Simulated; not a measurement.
Defect calculation: Sb_N in metastable zinc-blende InN

Level of theory: PBE, PAW (plane waves to 420 eV). Cell: 64 sites, 2×2×2; final energies on a 2×2×2 shifted mesh. Site at the start: the N site. A cell of this size leaves errors of a few tenths of an eV.  Spin–orbit coupling is left out, which matters for these heavy elements. Each state is the lowest found from its start.

| charge | moment (μB) | largest move off a lattice site (Å) | above the lowest spin state (eV) |
|---|---|---|---|
| 0 | not spin-polarised | 0.43 | 0.00 |
| 0 | 0.0 | 0.43 | 0.00 |

Starting moments that weren't kept: charge 0 began with 2 μB and ended with 0.0.
